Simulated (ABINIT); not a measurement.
## Worked example: self-consistent single point of a (001) slab of SrO (cut from a parent of space group no. 225; 4 atoms in the cell) in ABINIT

Level of theory: PBEsol, norm-conserving pseudopotentials (PseudoDojo nc-sr-04 PBEsol standard) (plane waves; ABINIT 10.0.3).

Input:

```
# SrO, PseudoDojo nc-sr-04 PBEsol standard
pp_dirpath "./"
pseudos "O.upf, Sr.upf"
acell 6.8605146352 9.7022328419 31.3074460855
rprim
         1.0000000000    0.0000000000    0.0000000000
        -0.7071067812    0.7071067812    0.0000000000
         0.0000000000    0.0000000000    1.0000000000
natom 4
ntypat 2
znucl 8 38
typat 1 1 2 2
xcart
        -3.4302573176    3.4302573176   18.0793613505
         0.0000000000    0.0000000000   13.2280847349
         0.0000000000    0.0000000000   18.0793613505
        -3.4302573176    3.4302573176   13.2280847349
ecut 42
ixc -116133
occopt 3
tsmear 0.00183747
nband 22
kptopt 1
ngkpt 4 4 1
nshiftk 1
shiftk 0 0 0
nstep 100
toldfe 1.0e-09
diemac 10
prtwf 0
prtden 0
enunit 1
```

Output (repeated stretches shortened):

```
 Symmetries : space group P4/n m m (#129); Bravais tP (primitive tetrag.)

 -outvars: echo values of preprocessed input variables --------
            acell      6.8605146352E+00  9.7022328419E+00  3.1307446086E+01 Bohr
           diemac      1.00000000E+01
             ecut      4.20000000E+01 Hartree
           enunit           1
              ixc     -116133
         kptrlatt        4    0    0      0    4    0      0    0    1
          kptrlen      2.74420585E+01
            natom           4
            nband          22
            ngfft          60      60     192
             nkpt           6
            nstep         100
             nsym          16
           ntypat           2
           occopt           3
            rprim      1.0000000000E+00  0.0000000000E+00  0.0000000000E+00
                      -7.0710678120E-01  7.0710678120E-01  0.0000000000E+00
                       0.0000000000E+00  0.0000000000E+00  1.0000000000E+00
          spgroup         129
           toldfe      1.00000000E-09 Hartree
           tsmear      1.83747000E-03 Hartree
            typat      1  1  2  2
             xred      0.0000000000E+00  5.0000000000E-01  5.7747800000E-01
                       0.0000000000E+00 -3.2373305425E-12  4.2252200000E-01
                       0.0000000000E+00 -3.2373305425E-12  5.7747800000E-01
                       0.0000000000E+00  5.0000000000E-01  4.2252200000E-01
            znucl        8.00000   38.00000

== DATASET  1 ==================================================================

 Real(R)+Recip(G) space primitive vectors, cartesian coordinates (Bohr,Bohr^-1):
 R(1)=  6.8605146  0.0000000  0.0000000  G(1)=  0.1457617  0.1457617  0.0000000
 R(2)= -6.8605146  6.8605146  0.0000000  G(2)=  0.0000000  0.1457617  0.0000000
 R(3)=  0.0000000  0.0000000 31.3074461  G(3)=  0.0000000  0.0000000  0.0319413
 Unit cell volume ucvol=  1.4735370E+03 bohr^3
 Angles (23,13,12)=  9.00000000E+01  9.00000000E+01  1.35000000E+02 degrees

 getcut: wavevector=  0.0000  0.0000  0.0000  ngfft=  60  60 192
         ecut(hartree)=     42.000   => boxcut(ratio)=   2.10215

12 -116133 2 -1 936                           pspcod,pspxc,lmax,lloc,mmax
     nproj     2     2     1

12 -116133 2 -1 1834                          pspcod,pspxc,lmax,lloc,mmax
     nproj     2     2     2

   1.19639132E+03                                ecore*ucvol(ha*bohr**3)

_setup2: Arith. and geom. avg. npw (full set) are   19162.688   19162.640

--- !BeginCycle
solver: {iscf: 7, nstep: 100, nline: 4, wfoptalg: 0, }
tolerances: {toldfe: 1.00E-09, }
...

     iter   Etot(hartree)      deltaE(h)  residm     vres2
 ETOT  1  -101.00304612338    -1.010E+02 1.323E-01 1.745E+04
 ETOT  2  -100.38845720188     6.146E-01 7.156E-03 1.275E+04
 ETOT  3  -101.50587287674    -1.117E+00 9.320E-03 7.989E+03
 ETOT  4  -101.55734116783    -5.147E-02 2.567E-03 5.306E+03
 ETOT  5  -101.57879474268    -2.145E-02 8.276E-04 2.826E+03
 ETOT  6  -101.58144944332    -2.655E-03 3.172E-03 9.882E+02
   [... 48 lines left out ...]
 ETOT 55  -101.58286064398    -1.046E-08 5.016E-08 2.468E-03
 ETOT 56  -101.58286064616    -2.178E-09 1.284E-08 1.226E-03
 ETOT 57  -101.58286064729    -1.134E-09 2.386E-08 1.989E-04
 ETOT 58  -101.58286064741    -1.249E-10 2.488E-08 4.297E-05
 ETOT 59  -101.58286064743    -1.924E-11 3.784E-09 4.376E-05

 At SCF step   59, etot is converged :
  for the second time, diff in etot=  1.924E-11 < toldfe=  1.000E-09

 Cartesian components of stress tensor (hartree/bohr^3)
  sigma(1 1)=  8.40334259E-05  sigma(3 2)=  0.00000000E+00
  sigma(2 2)=  8.40334259E-05  sigma(3 1)=  0.00000000E+00
  sigma(3 3)=  4.42904820E-05  sigma(2 1)=  8.22351489E-15

 ----iterations are completed or convergence reached----

 reduced coordinates (array xred) for    4 atoms
       0.000000000000      0.499999999997      0.577477999998
       0.000000000000     -0.000000000003      0.422521999999
       0.000000000000     -0.000000000003      0.577477999998
       0.000000000000      0.499999999997      0.422521999999
 cartesian forces (eV/Angstrom) at end:
    1     -0.00000000000000    -0.00000000000000    -0.62978374539454
    2     -0.00000000000000    -0.00000000000000     0.62978374539454
    3     -0.00000000000000    -0.00000000000000    -0.05752178984366
    4     -0.00000000000000    -0.00000000000000     0.05752178984366
 frms,max,avg= 2.5817834E-01 6.2978375E-01   0.000E+00  0.000E+00  0.000E+00 e/A
 length scales=  6.860514635200  9.702232841900 31.307446085500 bohr
              =  3.630427984146  5.134200492367 16.567186927607 angstroms
 Fermi (or HOMO) energy (eV) =   0.49790   Average Vxc (eV)=  -4.04757
 Eigenvalues (   eV  ) for nkpt=   6  k points:
 kpt#   1, nband= 22, wtk=  0.06250, kpt=  0.0000  0.0000  0.0000 (reduced coord)
 -33.48955  -33.40142  -16.37157  -16.05168  -15.35985  -15.35985  -15.17622  -15.17622
 -15.12604  -14.94924   -1.52110   -1.49666   -0.81894   -0.81894   -0.75540   -0.75540
   1.70231    2.40163    2.80697    3.22539    4.27235    4.75599
 prteigrs : prtvol=0 or 1, do not print more k-points.

--- !EnergyTerms
comment             : Components of total free energy in Hartree
kinetic             :  4.02358311229245E+01
hartree             :  1.95527762151919E+02
xc                  : -2.49317113109062E+01
Ewald energy        :  1.11063278458200E+02
psp_core            :  8.11918100527317E-01
local_psp           : -4.29502326722789E+02
non_local_psp       :  5.21238755269109E+00
internal            : -1.01582860647433E+02
'-kT*entropy'       : -4.00717820863757E-13
total_energy        : -1.01582860647434E+02
total_energy_eV     : -2.76421021467421E+03
band_energy         : -1.46954152832622E+01
...

-Cartesian components of stress tensor (GPa)         [Pressure= -2.0826E+00 GPa]
- sigma(1 1)=  2.47234833E+00  sigma(3 2)=  0.00000000E+00
- sigma(2 2)=  2.47234833E+00  sigma(3 1)=  0.00000000E+00
- sigma(3 3)=  1.30307075E+00  sigma(2 1)=  2.41944120E-10

 Calculation completed.
```

The run converged in 59 iterations.

The starting cell has typed, rounded lattice constants, without a prior relaxation at this level. The slab is cut from that crystal, and its faces are unrelaxed. Its lattice was rescaled by up to half a per cent. Spin polarisation is off, though cut faces can carry moments; a gap of a slab can lie between surface states.

Cost on one core of a shared machine: roughly 9 min.
